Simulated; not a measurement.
PbS: band gap against strain

PbS (rock salt, Fm-3m, 27.120 Å³/atom at rest, cube axes along x, y and z) under an equal strain ε along all three axes. PBE in a plane-wave DFT program (PAW, default set), 420 eV, 10×10×10 Γ-centred mesh, Fermi-Dirac smearing 0.05 eV; ions are relaxed within the symmetry of each cell. Gaps are the smallest over the k-mesh and a band path, without spin-orbit coupling; in all rows the valence edge lies at about 0.9 Å⁻¹ from Γ and the conduction edge at about 0.9 Å⁻¹ from Γ.

Here s stands for strain and Eg for gap.

| strain (%) | gap (eV) |
|---|---|
| -3.00 | ? |
| -1.50 | 0.33 |
| -1.00 | 0.39 |
| -0.50 | 0.44 |
| 0.00 | 0.49 |
| 0.50 | 0.54 |
| 1.00 | 0.59 |
| 1.50 | 0.63 |

Question: Fit Eg against s with a straight line, and predict the withheld value at s = -3.00.

Answer: Means: s 0, Eg 0.487. About the means, the sum of products is 0.70000 and the sum of squares of s is 7.0000; the slope is their ratio. Least squares gives Eg = 0.487 + 0.1000·s. Residuals (row less fit): -0.007, 0.003, 0.003, 0.003, 0.003, 0.003, -0.007; standard error 0.005 (degrees of freedom: 5). Over these rows the gap moves by 10 ± 0.2 eV per unit strain, or 3.3 eV per unit of ln V. At the withheld row, Eg = 0.487 + 0.1000 × (-3.0) = 0.187 eV. The calculation gives 0.15 eV, 0.037 eV below the prediction (7.7 % of the range of Eg in the table). The row lies outside the fitted rows, so this is an extrapolation. The residuals are negative at both ends and positive between, so the gap already bends downwards slightly within the fitted rows.

One order more, fitted to all 13 runs of the series, follows each within 0.01, so the miss is the next term of a smooth law. Other structures, which can take over under pressure, weren't tried. Spin-orbit coupling is left out, which can shift this property for PbS. Rows are the converged runs of the series near zero and its far end; series whose fitted rows scatter by over a few per cent of the range, as at a crossing or softening among them, aren't shown in this form. Most that stay on the fit to the last digits aren't either.
